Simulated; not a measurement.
The parent structure is SiC in the zinc blende structure (space group F-43m, No. 216; a = 4.380 Å). Axes: x, y, z lie along the cube axes.

(Cell as relaxed with PBE.)

Levels (PAW, earlier PAW set): PBE (420 eV, without spin-orbit coupling); r2SCAN (500 eV, without spin-orbit coupling).

Each level relaxes its own structure.

```json
[
 {"base": "volume per atom", "PBE": "10.50 Å³", "r2SCAN": "10.34 Å³"},
 {"base": "lattice parameter a", "PBE": "8.276 bohr", "r2SCAN": "8.233 bohr"},
 {"base": "band gap", "PBE": "1.37 eV", "r2SCAN": "1.71 eV"}
]
```

Now apply this change: uniaxial strain ε_xx = +1.05 %, all other strain components held at zero; the atoms relax in the strained cell.

| quantity | PBE | r2SCAN |
|---|---|---|
| pressure (mean of the normal stresses, compression positive) | -2.19 GPa | -2.34 GPa |
| electron mass | 0.68 mₑ along k, 0.23 mₑ across (at X) | 0.64 mₑ along k, 0.23 mₑ across (at X) |
| smallest direct gap | 4.51 eV | 5.03 eV |

PBE's pressure lies 0.15 GPa above r2SCAN's; PBE's smallest direct gap lies 0.514 eV below r2SCAN's. Neither level is exact; r2SCAN is the comparison here, not a measurement.

Masses are band curvatures over ±0.01 Å⁻¹ around the edge. Along k means along the line from Γ to the band edge. Whether these cells are dynamically stable was not tested.
